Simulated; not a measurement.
## Mg, response to strain

The reference is Mg in the hcp (Mg type) structure (space group P6_3/mmc, No. 194; a = 3.1952 Å, c = 5.1966 Å; relaxed with 0.1 eV smearing). Axes: x lies along a and z along c of the hexagonal cell.

Strains are applied to the cell and any free atomic positions relax; under biaxial strain the out-of-plane vector relaxes too.

All numbers come from PBE, PAW, 420 eV (spin-orbit coupling left out).

Notes on the quantities. energy relative to the base: free energy F; pressure: mean of the normal stresses, compression positive.

| change | volume per atom | energy relative to the base | pressure | space group |
|---|---|---|---|---|
| base | 22.97 Å³ | 0 meV/atom | 0.0 GPa | P6_3/mmc (No. 194) |
| biaxial strain +0.76 %, plane normal [001], relaxed out of plane | 23.21 Å³ | – | -0.4 GPa | P6_3/mmc (No. 194) |
| isotropic strain +2.99 % | 25.10 Å³ | +19 meV/atom | -2.7 GPa | P6_3/mmc (No. 194) |
| uniaxial strain ε_zz = +1.87 % | 23.40 Å³ | (withheld) | (withheld) | P6_3/mmc (No. 194) |
| tensor shear ε_xz = +0.56 % | 22.97 Å³ | +0.2 meV/atom | 0.0 GPa | C2/c (No. 15) |

Problem. What belongs in the blanks?

Solution. 
- uniaxial strain ε_zz = +1.87 %, energy relative to the base: +1.6 meV/atom
- uniaxial strain ε_zz = +1.87 %, pressure: -0.6 GPa

Stability against distortions was not tested.
